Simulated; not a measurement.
Total g(r) from a molecular-dynamics run [in the run: Γ point only, which a denser mesh shifts by -0.6 GPa in pressure and 0.05 eV/Å in forces]. Computed with PBE (plane waves, PAW).

```
r (Å) | g(r)
     1.02 |  0.00
     1.14 |  0.00
     1.26 |  0.00
     1.38 |  0.00
     1.50 |  0.00
     1.62 |  0.00
     1.74 |  0.00
     1.86 |  0.00
     1.98 |  0.00
     2.10 |  0.00
     2.22 |  0.00
     2.34 |  0.00
     2.46 |  0.00
     2.58 |  0.00
     2.70 | ## 0.38
     2.82 | ######################### 4.34
     2.94 | ############################## 5.31
     3.06 | ######### 1.60
     3.18 | # 0.16
     3.30 |  0.01
     3.42 |  0.00
     3.54 |  0.00
     3.66 |  0.00
     3.78 |  0.00
     3.90 |  0.00
     4.02 |  0.00
     4.14 |  0.03
     4.26 | # 0.12
     4.38 | ### 0.52
     4.50 | ######### 1.54
     4.62 | ################# 2.93
     4.74 | #################### 3.60
     4.86 | ################ 2.77
     4.98 | ######## 1.39
     5.10 | #### 0.64
     5.22 | #### 0.73
     5.34 | ######## 1.35
     5.46 | ############ 2.09
     5.58 | ############# 2.27
     5.70 | ########## 1.70
     5.82 | ##### 0.90
     5.94 | ## 0.37
     6.06 |  0.08
     6.18 |  0.04
     6.30 | # 0.11
     6.42 | ## 0.31
     6.54 | ### 0.62
     6.66 | ##### 0.81
```

Problem. Which system gave this curve?
A) InSb (zinc blende), crystal, 395 K
B) Si15B, liquid, 1782 K
C) LiF (rock salt), crystal, 852 K
D) MgO (rock salt), crystal, 1512 K

Solution. A, InSb (zinc blende), crystal, 395 K
